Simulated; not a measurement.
The reference is InP in the zinc blende structure (space group F-43m, No. 216; a = 5.9595 Å).

(Cell as relaxed with PBE.)

Levels (PAW): PBE (420 eV, no spin-orbit coupling); r2SCAN (500 eV, no spin-orbit coupling).

Each level relaxes its own structure.

| base | PBE | r2SCAN |
|---|---|---|
| volume per atom | 26.46 Å³ | 25.76 Å³ |
| lattice parameter a | 11.262 bohr | 11.163 bohr |
| band gap | 0.44 eV | 1.03 eV |

Perturbation: Al replaces 25.0 % of the In, ordered in a cell of 8 atoms (starting symmetry I-42m) and fully relaxed.

```csv
quantity,PBE,r2SCAN
shift of the gap caused by the change,+0.60 eV,+0.63 eV
band gap,1.04 eV,1.66 eV
"gap character (in this cell's own zone, which can be folded)",direct at Γ,direct at Γ
"valence-band top at Γ (three highest levels, from the VBM)","0.00, 0.00, -0.06 eV","0.00, 0.00, -0.06 eV"
electron mass,"0.094 mₑ along c, 0.082 mₑ across (at Γ)","0.14 mₑ along c, 0.12 mₑ across (at Γ)"
```

PBE's shift of the gap caused by the change lies 0.037 eV below r2SCAN's; PBE's band gap lies 0.62 eV below r2SCAN's; the two agree on the gap character and valence-band top at Γ. Neither level is exact; r2SCAN is the comparison here, not a measurement.

These are small ordered cells, not random alloys; other orderings at the same x differ. Masses are band curvatures over ±0.01 Å⁻¹ around the edge. No phonon test of stability was made. k-point labels follow each cell's own Brillouin zone.
